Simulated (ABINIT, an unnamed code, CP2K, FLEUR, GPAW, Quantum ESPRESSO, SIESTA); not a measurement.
# One structure in several programs: MgH2 (P4_2/mnm, 6 atoms in the cell)

Self-consistent single point, at a second geometry (lattice scaled by 0.98). First geometry:

```
MgH2
1.0
    4.53220     0.00000     0.00000
    0.00000     4.53220     0.00000
    0.00000     0.00000     3.02965
Mg H
2 4
Direct
  0.50000   0.50000   0.50000
  0.00000   0.00000   0.00000
  0.69557   0.69557   0.00000
  0.30443   0.30443   0.00000
  0.80443   0.19557   0.50000
  0.19557   0.80443   0.50000
```

Shared settings, as the unnamed code writes them: kpoints.mp_grid.grid = 6 6 9; scf.occupations.method = fixed. Potentials and cutoffs stand in the table.

```json
[
 {"code": "FLEUR", "model": "PBE, all-electron FLAPW (FLEUR), scalar-relativistic valence", "ΔF from the first geometry (meV/atom)": "3.6", "pressure (GPa)": "–", "largest force (eV/Å)": "0.017", "gap on the mesh (eV)": "3.991", "cutoff": "Kmax 4.4 1/bohr"},
 {"code": "ABINIT", "model": "PBE, PAW (JTH v2.0 PBE PAW)", "ΔF from the first geometry (meV/atom)": "3.8", "pressure (GPa)": "2.71", "largest force (eV/Å)": "0.017", "gap on the mesh (eV)": "3.991", "cutoff": "30 Ha"},
 {"code": "SIESTA", "model": "GGA PBE, numerical atomic orbitals DZP, PseudoDojo PBE standard norm-conserving potentials (rewritten from UPF to PSML)", "ΔF from the first geometry (meV/atom)": "9.7", "pressure (GPa)": "4.58", "largest force (eV/Å)": "0.005", "gap on the mesh (eV)": "3.953", "cutoff": "grid 400 Ry"},
 {"code": "Quantum ESPRESSO", "model": "PBE, GBRV 1.5 ultrasoft (PBE) pseudopotentials", "ΔF from the first geometry (meV/atom)": "3.5", "pressure (GPa)": "2.66", "largest force (eV/Å)": "0.017", "gap on the mesh (eV)": "3.990", "cutoff": "40 Ry"},
 {"code": "unnamed code", "model": "PBE, PAW files", "ΔF from the first geometry (meV/atom)": "3.6", "pressure (GPa)": "2.56", "largest force (eV/Å)": "0.015", "gap on the mesh (eV)": "3.993", "cutoff": "420 eV"},
 {"code": "GPAW", "model": "PBE, GPAW PAW datasets PBE (gpaw-data 1.0.1)", "ΔF from the first geometry (meV/atom)": "3.4", "pressure (GPa)": "2.61", "largest force (eV/Å)": "0.016", "gap on the mesh (eV)": "3.996", "cutoff": "850 eV"},
 {"code": "CP2K", "model": "PBE, GPW, DZVP-MOLOPT-SR-GTH basis, GTH-PBE potentials (GTH_POTENTIALS)", "ΔF from the first geometry (meV/atom)": "-1.2", "pressure (GPa)": "1.46", "largest force (eV/Å)": "0.116", "gap on the mesh (eV)": "3.455", "cutoff": "grid 1000 Ry"}
]
```

A dash marks a value that a program does not give, or that is left out as unsure.

Gaps are read on the mesh.

The spread over the programs that give each value: ΔF from the first geometry within 10.9 meV/atom; pressure within 3.12 GPa; largest force within 0.111 eV/Å; gap on the mesh within 0.541 eV.

SIESTA and CP2K use small atom-centred bases, whose incompleteness enters pressures, forces and empty levels differently from a plane-wave cutoff. FLEUR treats all electrons, but the usual bases taken here (sphere radii, linearisation, local orbitals, empty states) were not tested for convergence, so the values are no reference for the others. The unnamed code's pressure is given at a fixed set of plane waves, as the other plane-wave codes print theirs; with its correction for the finite basis it is 2.66 GPa. In the pressure, SIESTA (by 1.95) and CP2K (by 1.17) lie more than 1 GPa from the median of the plane-wave programs. In the gap, CP2K (by 0.537) lies more than 0.12 eV from the median of the plane-wave programs. In the force vectors, CP2K (by 0.100) lies more than 0.08 eV/Å from the median of the plane-wave programs.

The starting cell comes from a database of computed structures (which also holds hypothetical and non-ambient phases and stackings), without a prior relaxation at this level. Its lattice was rescaled by a random factor within 2.5 % of one. For this run, on top of that: lattice scaled by 0.98.

Keys are those of the unnamed code.
